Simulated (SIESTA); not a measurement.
## A short convergence ladder for Li (Im-3m, 1 atom in the cell)

```
CELL_PARAMETERS angstrom
     -1.75023     1.75023     1.75023
      1.75023    -1.75023     1.75023
      1.75023     1.75023    -1.75023
ATOMIC_POSITIONS crystal
  Li 0.00000 0.00000 0.00000
```

Base method: GGA PBEsol, numerical atomic orbitals TZP, PseudoDojo PBEsol standard norm-conserving potentials (rewritten from UPF to PSML) run with SIESTA.

Base settings: XC.functional = GGA; XC.authors = PBEsol; potentials = PseudoDojo PBEsol standard; PAO.BasisSize = TZP; PAO.EnergyShift = 0.01 Ry; MeshCutoff = 350 Ry; kgrid.MonkhorstPack = 13 13 13; OccupationFunction = MP; OccupationMPOrder = 0; ElectronicTemperature = 0.1 eV.

Core times come from one kind of shared machine, to one figure; runs under 30 s give none.

**The size of a vacancy's supercell**

On Li (Im-3m, 2 atoms in the cell), and larger cells.

Steps: 2 x 1 x 1 supercell, one Li atom taken out, nothing relaxed; 2 x 2 x 1 supercell, one Li atom taken out, nothing relaxed; and so on, with the mesh thinned in proportion.

Only quantities that move along the ladder and can be compared are tabulated.

```csv
atoms,unrelaxed vacancy energy (eV),core time / last (rough)
2,0.506,–
4,0.595,–
8,0.644,0.4
12,0.679,1.0
18,0.664,1
27,0.652,1
```

Smallest size that holds the unrelaxed vacancy energy within 0.1 eV of the last step, with all finer ones: 4; the step before is off by 0.15 eV.

On the base run: the starting cell has typed, rounded lattice constants, without a prior relaxation at this level. Its lattice was rescaled by up to half a per cent. Values carry the incompleteness of an atom-centred basis.
